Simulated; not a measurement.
Start from WC (space group P-6m2, No. 187; relaxed with 0.1 eV smearing).

```yaml
crystal:
  lattice:
    - [2.92246, 0.00000, 0.00000]
    - [-1.46123, 2.53092, 0.00000]
    - [0.00000, 0.00000, 2.84619]
  atoms:
    - { symbol: W, position: [0.00000, 0.00000, 0.00000] }
    - { symbol: C, position: [0.33333, 0.66667, 0.50000] }
```

Cartesian axes are those of the cell as printed.

Method: PBE (plane waves to 420 eV, PAW, no spin-orbit coupling).

Before the change:

Shortest interatomic distance: 2.207 Å

It is then changed as follows: a pure shear with ε_xz = ε_zx = 0.0086, atoms relaxed at fixed cell.

Problem. What happens to the stress, energy relative to the base and shortest interatomic distance?

Solution. The stress (xx, yy, zz, yz, xz, xy; compression positive) is (0.2, 0.1, 0.1, 0.0, -5.2, 0.0) GPa; the energy increases by 2.9 meV/atom; the shortest interatomic distance shrinks by 0.016 Å to 2.191 Å.

The cells carry an imposed strain or load. Stability against distortions was not tested. All final runs are without spin polarisation.

The program is an electronic-structure code.
